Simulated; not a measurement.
Given:

```
SrTiO3
1.0
    3.93642     0.06574     0.00000
    0.06574     3.93642     0.00000
    0.00000     0.00000     3.93642
Sr Ti O
1 1 3
Direct
  0.00000   0.00000   0.00000
  0.50000   0.50000   0.50000
  0.50000   0.00000   0.50000
  0.00000   0.50000   0.50000
  0.50000   0.50000   0.00000
```

No spin polarisation.

Computed with PBE (PAW; 420 eV plane waves; no spin-orbit coupling). Settings: 8×8×8 k-points, 0.05 eV Fermi–Dirac smearing.

What is the computed pressure (mean of the normal stresses, compression positive)?

0.09 GPa.

Predict the space group.

Cmmm (No. 65).

The cells carry an imposed strain or load. No phonon test of stability was made. The final runs are not spin-polarised. The cell was made from SrTiO$_{3}$ in the cubic perovskite structure (space group Pm-3m, No. 221) by this change: tensor shear ε_xy = +1.67 %. Many cubic perovskites are stable only at high temperature; tilts and polar distortions were not tested.
